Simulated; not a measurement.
An input (Kohn–Sham DFT with the PBE functional, run with PAW and 420 eV plane waves, no spin-orbit coupling, earlier PAW set):

Input:
```yaml
crystal:
  lattice:
    - [2.5958080581, 0, 0]
    - [-0.8652693527, 2.4473513074, 0]
    - [0, 0, 21.3584052125]
  atoms:
    - { symbol: V, position: [0.25, 0.25, 0.3511498132] }
    - { symbol: V, position: [0.75, 0.75, 0.4503832711] }
    - { symbol: V, position: [1.25, 1.25, 0.5496167289] }
    - { symbol: V, position: [1.75, 1.75, 0.6488501868] }
basis: { ecutwfc: 420, ecutrho_ratio: 4, xc_grid: 2, fft_grid_basis: typed }
kpoints: { mp_grid: { grid: [19, 19, 1] } }
hamiltonian:
  xc: pbe
  dispersion: none
  pseudopotentials: { paw: { folder: ./paw }, kind: paw }
scf: { occupations: { method: fermi_dirac, width: 0.05 }, convergence: { dr2_threshold: 0.0000000004 } }
relax: { f_tol: 0.01, max_steps: 50 }
output: { forces: true, stress: true }
checkpoint: { write: state.ck, write_every: 1000 }
```

Which symmetry and how many k-points will the program report, and about how many plane waves at Γ?

Space group Cmme (ITA 67) with 8 operations, k-points 100 of 361, and 2637 plane waves at Γ.

Whether these cells are dynamically stable was not tested. All final runs are without spin polarisation. The cell was made from V in the bcc (W type) structure (space group Im-3m, No. 229) by this change: a free-standing slab of 4 layers (4 atoms, 1 a layer) is cut normal to [110], with 15 Å of vacuum and the in-plane cell held at bulk.
